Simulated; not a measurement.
Consider SiC in the zinc blende structure (space group F-43m, No. 216; a = 4.380 Å). Axes: x, y, z lie along the cube axes.

Modification: compressive biaxial strain of 0.68 % in the plane normal to [001], as in epitaxy on a mismatched substrate; the out-of-plane cell vector and the atoms relax.

Levels (PAW, earlier PAW set): PBE (420 eV, scalar-relativistic without spin-orbit coupling); PBE+SOC (420 eV, with spin-orbit coupling).

The geometry is relaxed with PBE.

* **PBE valence-band top at Γ**: 0.00, 0.00, -0.08 eV
* **PBE lowest conduction level above the VBM at special points**: X 1.31 eV; M 1.41 eV; S 3.22 eV; S₀ 3.22 eV
* **PBE width of the top valence band**: 4.69 eV

With PBE+SOC at the same geometry, the valence-band top at Γ (three highest Kramers pairs, from the VBM) changes from 0.00, 0.00, -0.08 eV to 0.00, -0.01, -0.08 eV; the lowest conduction level above the VBM at special points becomes X 1.30 eV; M 1.40 eV; S 3.21 eV; S₀ 3.21 eV (PBE: X 1.31 eV; M 1.41 eV; S 3.22 eV; S₀ 3.22 eV); the width of the top valence band stays 4.69 eV.

Single points use the geometry relaxed with PBE. Differences between runs with and without spin-orbit coupling are approximate. The levels and masses belong to the bands next to the band gap. Stability against distortions was not tested. Labels are those of the standard path for the strained cell, which is body-centred tetragonal (I-4m2, No. 119): X lies in the strained plane and M along [001], and both are X points of the unstrained cubic crystal.
